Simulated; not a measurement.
## Rb, response to strain

The reference is Rb in the bcc (W type) structure (space group Im-3m, No. 229; relaxed with 0.1 eV smearing).

Rb is taken in the cubic space group Im-3m (No. 229), the bcc (W type) structure, Pearson symbol cI2. Conventional cell: a = 5.571 Å, b = 5.571 Å, c = 5.571 Å, α = 90.00°, β = 90.00°, γ = 90.00°. Rb on 2a is coordinated by 8 Rb at 4.825 Å and 6 Rb at 5.571 Å. (Neighbours: up to the widest gap in distance over summed covalent radii, below 1.35, at either atom.)
(The calculation used a cell of 1 atom; values per cell refer to that cell.)

Strains are applied to the cell and any free atomic positions relax.

The values are results of PBEsol, spin-orbit coupling left out, not measurements.

Notes on the quantities. energy relative to the base: free energy F.

| change | energy relative to the base | pressure | volume per atom |
|---|---|---|---|
| base | 0 meV/atom | 0.0 GPa | 86.46 Å³ |
| isotropic strain −3.00 % | [?] | [?] | 78.91 Å³ |
| isotropic strain −2.00 % | +3.0 meV/atom | 0.2 GPa | 81.38 Å³ |
| isotropic strain −1.50 % | +1.7 meV/atom | 0.1 GPa | 82.63 Å³ |
| isotropic strain −1.00 % | +0.7 meV/atom | 0.1 GPa | 83.90 Å³ |
| isotropic strain −0.50 % | +0.2 meV/atom | 0.0 GPa | 85.17 Å³ |
| isotropic strain +0.50 % | +0.2 meV/atom | 0.0 GPa | 87.77 Å³ |
| isotropic strain +1.00 % | +0.7 meV/atom | -0.1 GPa | 89.08 Å³ |
| isotropic strain +1.50 % | +1.5 meV/atom | -0.1 GPa | 90.41 Å³ |
| isotropic strain +3.00 % | +5.8 meV/atom | -0.2 GPa | 94.48 Å³ |

Task: Complete the table.

Result: 
- isotropic strain −3.00 %, energy relative to the base: +6.9 meV/atom
- isotropic strain −3.00 %, pressure: 0.3 GPa

Stability against distortions was not tested. All final runs are without spin polarisation.
